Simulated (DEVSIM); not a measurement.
Structure: Co/Ta2O5/p-Ge capacitor, at 300 K.

```csv
layer (left to right),material,thickness (nm),Na (cm⁻³)
1,Ta2O5,21.0,-
2,Ge,11000,2.7e15
```

Metal gate on the left, work function 5 eV. Fixed charge at the semiconductor interface 1.2e11 cm⁻² (in units of +e); no interface traps.

Constants are typed, rounded textbook-type inputs, not results; the design itself was drawn at random and stands for no fabricated device. Values at 300 K; Nc and Nv go as T^1.5, mobilities as T to minus their exponent, the gap by Varshni's rule with the affinity fixed.

| parameter | Ta2O5 | Ge |
|---|---|---|
| gap (eV) | 4.4 | 0.664 |
| affinity (eV) | 3.3 | 4 |
| permittivity | 24 | 16 |
| Nc (cm⁻³) | - | 1.04e19 |
| Nv (cm⁻³) | - | 6e18 |
| Varshni α (eV/K) | - | 0.000477 |
| Varshni β (K) | - | 235 |

Simulated with DEVSIM: 1D Poisson equation in equilibrium, Boltzmann statistics, complete ionisation; no quantum confinement or tunnelling. Metal contacts follow the ideal Schottky-Mott rule: no Fermi-level pinning, no interface dipoles.

Base results: minimum of the low-frequency capacitance (μF/cm²) 0.0456; flat-band voltage (V) 0.52; capacitance of the dielectric stack (μF/cm²) 1.01; threshold voltage (band bending 2φF) (V) 0.78.

Task: What follows from this one change: interface trap density 0 → 1e+11 cm^-2 eV^-1?

Result: minimum of the low-frequency capacitance 0.0456 → 0.0598 μF/cm²; flat-band voltage little changed (0.51 V); capacitance of the dielectric stack little changed (1.01 μF/cm²); threshold voltage (band bending 2φF) little changed (0.78 V).

Task: What follows from this one change: Ta2O5 thickness 0.021 → 0.018 μm?

Result: minimum of the low-frequency capacitance little changed (0.0459 μF/cm²); flat-band voltage little changed (0.52 V); capacitance of the dielectric stack 1.01 → 1.18 μF/cm²; threshold voltage (band bending 2φF) little changed (0.79 V).

Task: What follows from this one change: gate work function 5 → 4.85 eV?

Result: minimum of the low-frequency capacitance little changed (0.0456 μF/cm²); flat-band voltage 0.52 → 0.37 V; capacitance of the dielectric stack little changed (1.01 μF/cm²); threshold voltage (band bending 2φF) 0.78 → 0.63 V.

Task: What follows from this one change: substrate doping 2.7e+15 → 5.4e+14 cm^-3?

Result: minimum of the low-frequency capacitance 0.0456 → 0.0286 μF/cm²; flat-band voltage 0.52 → 0.56 V; capacitance of the dielectric stack little changed (1.01 μF/cm²); threshold voltage (band bending 2φF) 0.78 → 0.73 V.

Task: What follows from this one change: temperature 300 → 350 K?

Result: minimum of the low-frequency capacitance 0.0456 → 0.0688 μF/cm²; flat-band voltage 0.52 → 0.58 V; capacitance of the dielectric stack little changed (1.01 μF/cm²); threshold voltage (band bending 2φF) 0.78 → 0.74 V.
